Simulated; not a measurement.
```
CELL_PARAMETERS angstrom
      4.38195     0.00000     0.00000
     -2.19098     3.79488     0.00000
      0.00000     0.00000    28.61974
ATOMIC_POSITIONS crystal
  Cd 0.00000 0.00000 0.00001
  Se 0.00000 0.00000 0.09387
  Cd 0.66667 0.33333 0.12495
  Se 0.66667 0.33333 0.21874
  Cd 0.33333 0.66667 0.24991
  Se 0.33333 0.66667 0.34371
  Cd 0.00000 0.00000 0.37498
  Se 0.00000 0.00000 0.46884
  Cd 0.33333 0.66667 0.49991
  Se 0.33333 0.66667 0.59370
  Cd 0.66667 0.33333 0.62497
  Se 0.66667 0.33333 0.71883
  Cd 0.33333 0.66667 0.75001
  Se 0.33333 0.66667 0.84387
  Cd 0.66667 0.33333 0.87494
  Se 0.66667 0.33333 0.96873
```

Computed with PBE (plane waves to 420 eV, PAW). Spin–orbit coupling is left out; PBE gaps are too small against experiment. Its k-point mesh 9×9×2, Fermi–Dirac width 0.01 eV.

Question: Which polytype is this, and how does it compare with the cubic form?

Answer: CdSe 8H (hcchchhc), stacking ACBABCBC, hexagonality 50 %, space group P3m1 (a stacking that need not occur in nature); +0.6 meV/atom against 3C, layer spacing over a = 0.8164 (ideal 0.8165).
